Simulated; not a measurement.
Structure of amorphous Si33N40 (periodic cell):

```
N40Si33
1.0
    9.56429    -0.03511     0.13108
   -0.03511     9.50859     0.05362
    0.13108     0.05362     9.24734
Si N
33 40
Direct
  0.76511   0.04139   0.28639
  0.75248   0.62110   0.29793
  0.49993   0.28773   0.94678
  0.64936   0.57082   0.95999
  0.85726   0.90108   0.81251
  0.06066   0.44878   0.72710
  0.32091   0.74187   0.61394
  0.50564   0.83632   0.86030
  0.04635   0.62692   0.46393
  0.03523   0.17387   0.89414
  0.70625   0.83605   0.07660
  0.19237   0.58723   0.18990
  0.43312   0.50770   0.18566
  0.99107   0.82302   0.19917
  0.48748   0.07111   0.18959
  0.39028   0.01199   0.51791
  0.13233   0.72134   0.89789
  0.63960   0.34990   0.24597
  0.17483   0.95578   0.75677
  0.24252   0.26516   0.13328
  0.45084   0.81643   0.27295
  0.87337   0.30742   0.43333
  0.35755   0.53412   0.80728
  0.29166   0.24038   0.70321
  0.60658   0.77214   0.44744
  0.52263   0.49187   0.53550
  0.10869   0.91447   0.45839
  0.11575   0.34704   0.43404
  0.58350   0.27663   0.64121
  0.05488   0.12208   0.24495
  0.81094   0.23895   0.76953
  0.87369   0.86994   0.49497
  0.79220   0.61886   0.67552
  0.03252   0.86281   0.84645
  0.88815   0.08205   0.82499
  0.76464   0.53568   0.83101
  0.46284   0.85281   0.57568
  0.10140   0.94711   0.27166
  0.54813   0.90688   0.13356
  0.35613   0.67200   0.21150
  0.89793   0.15091   0.33309
  0.76443   0.25997   0.58662
  0.37813   0.57107   0.62129
  0.37903   0.35347   0.82615
  0.40100   0.18444   0.07568
  0.70540   0.85007   0.89660
  0.43587   0.16699   0.60404
  0.17561   0.34845   0.61133
  0.78886   0.42828   0.31000
  0.27335   0.80560   0.79200
  0.08677   0.70289   0.08877
  0.95734   0.54507   0.60714
  0.21027   0.00697   0.57207
  0.19533   0.12372   0.81684
  0.16924   0.55505   0.83249
  0.63222   0.24399   0.82487
  0.18694   0.22800   0.31354
  0.39600   0.99046   0.33184
  0.48555   0.63827   0.89809
  0.92480   0.72021   0.35597
  0.57082   0.41943   0.07045
  0.08487   0.18850   0.07218
  0.96291   0.32733   0.82513
  0.71529   0.65605   0.11330
  0.12255   0.51256   0.34767
  0.50540   0.44241   0.34274
  0.27802   0.44273   0.11445
  0.71741   0.93195   0.43158
  0.17261   0.74874   0.50315
  0.65206   0.61823   0.55774
  0.63743   0.16505   0.23653
  0.84396   0.92404   0.15409
  0.83544   0.79931   0.65864
```

Methods: PBE, scalar-relativistic without spin-orbit coupling; r2SCAN, scalar-relativistic without spin-orbit coupling; HSE06, scalar-relativistic without spin-orbit coupling. Neutral PBE cell, which sets geometry, pressure and energy: sampling: a 2×2×2 Γ-centred mesh; Fermi-Dirac width 0.02 eV; no spin polarisation. The usual formal charges leave 12 electrons over, so the level spacing at the Fermi energy parts defect or band states and needn't be the band gap. Exact exchange is cut at the faces of this 9 Å cell, which leaves hybrid gaps a finite-size error.

The cell was made by melting and quenching with the CHGNet potential and then relaxed with DFT. N atoms were pushed apart during the dynamics, to hinder bonds among them. The hot cell started wider than the set density and was brought back towards it in steps. It is the lowest in DFT energy of 2 quenches. It is a model cell: composition and starting density were chosen by hand, and all elements were melted together. No dispersion term was used. Cooling ran many orders faster than in experiment, which tends to leave more defects and strain. Values belong to this one cell and scatter from quench to quench. The volume was held where the preparation left it and the shape relaxed.

Question: Give the pressure, the energy against reference phases and the spacing of the highest filled and lowest empty levels.

Answer: 
```json
{
  "Pressure on a 2×2×2 Γ-centred mesh": "1.09 GPa",
  "Largest force and stress component on that mesh (the relaxation ran on the zone centre alone)": "0.25 eV/Å and 1.2 GPa",
  "Energy relative to beta Si3N4 + silicon (lowest mix at this level among the phases computed, not always the ambient ones)": "0.325 eV/atom",
  "Level spacing at the Fermi energy on a 2×2×2 Γ-centred mesh (PBE)": "1.71 eV",
  "Level spacing at the Fermi energy at the zone centre (PBE)": "1.88 eV",
  "Level spacing at the Fermi energy at the zone centre (r2SCAN)": "2.18 eV",
  "Level spacing at the Fermi energy at the zone centre (HSE06)": "2.86 eV",
  "Distance between the nearest levels spread over more than a fifth of the atoms or a third of the atoms of their main element (six at least) (PBE, zone centre)": "1.88 eV"
}
```

Question: At PBE and the zone centre, how localised are the states just below and above the Fermi level (participation number: the atoms over which a state spreads)?

Answer: The highest filled state is spread over 12.2 atoms' worth, largest on Si2, with weights by element (charge in smoothed Voronoi cells) Si 0.55, N 0.45. The lowest empty state is spread over 35.1 atoms' worth, largest on Si13, with weights by element (charge in smoothed Voronoi cells) Si 0.55, N 0.45.

Bonds are counted up to Si-Si 2.60 Å, Si-N 2.12 Å, N-N 1.70 Å. Two cations that share two anions don't count as bonded, nor two that share one unless they lie closer than Si-Si 2.38 Å.

Added carriers, by the program with PBE, scalar-relativistic without spin-orbit coupling on the zone centre alone. Charged cells keep the cell fixed and stand in a uniform background, with no image correction, at a width of 0.01 eV; where the count is odd the moment is locked at 1 μB, unless the neutral cell bore moments. Each starts from the undistorted neutral geometry alone. PBE's self-interaction favours spread-out carriers, so it can miss traps that a hybrid finds.

Question: What happens at PBE when the cell takes an extra electron and the atoms relax?

Answer: Relaxation lowers the charged cell by 0.57 eV. The largest moves are N40 0.30 Å, Si13 0.26 Å, N61 0.24 Å, N64 0.18 Å. The level that holds the added charge spreads over 6.3 atoms' worth, most on Si13 (weight 0.36): a partly localised carrier. Bonds broken: Si13-N61. Made neutral again at that geometry, the cell lies +1.07 eV from the neutral start (a closed shell was imposed there, with levels 0.19 eV apart, so this is an upper bound).

Question: What happens at PBE when the cell takes a hole and the atoms relax?

Answer: Relaxation lowers the charged cell by 0.68 eV. The largest moves are N70 0.40 Å, Si25 0.24 Å, N36 0.18 Å, Si2 0.16 Å. The level that was emptied spreads over 11.3 atoms' worth, most on Si2 (weight 0.22): a partly localised carrier. Bonds broken: Si2-Si25. Bonds formed: Si2-N70. Made neutral again at that geometry, the cell lies +0.92 eV from the neutral start (a closed shell was imposed there, with levels 0.42 eV apart, so this is an upper bound).

A PBE run started with 1 μB on atoms that lack a bond or may hold spare charge lost its moments; other starts weren't tried.
